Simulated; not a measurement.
Consider a (001) superlattice of 4 unit cells of PbZrO3 and 4 of SrHfO3 (both in the cubic perovskite type), in-plane lattice that of SrHfO3; the cell holds Pb4O24Zr4Sr4Hf4 (PbZrO3 and SrHfO3 held in this type, which need not be the stable form; untilted, as the cell's symmetry holds it, where a distortion can lie lower; ending in P4mm with a mean c/a of 1.01, so no longer cubic). Offsets are the edge of SrHfO3 less that of PbZrO3.

Levels used, each named beside its values: PBE (plane waves to 420 eV, PAW); HSE06 (plane waves to 420 eV, PAW); HSE06 with spin-orbit coupling (plane waves to 420 eV, PAW). Geometries and values that name no level are of the first. Values not marked SOC have no spin–orbit coupling. Its k-point mesh 6×6×1, Fermi–Dirac width 0.01 eV. HSE06 ran on meshes of its own (4×4×1, 5×5×5); its edges and gaps are taken over the mesh and over extra points off it, mostly where PBE has its edges.

Predict its period, gap and band alignment.


- period = 33.44 Å
- in-plane lattice vector = 4.150 Å
- strain of bulk PbZrO3 held on this lattice, in plane and along the normal = -0.86 %, then +0.53 %
- PBE gap of the superlattice over the mesh and listed points off it = 2.31 eV
- HSE06 gap of the superlattice over the mesh and listed points off it = 3.49 eV
- HSE06+SOC gap of the superlattice over the mesh and listed points off it = 3.12 eV
- valence offset, SrHfO3 less PbZrO3 (PBE) = +0.21 eV
- valence offset, SrHfO3 less PbZrO3 (HSE06 edges on the PBE line-up) = +0.01 eV
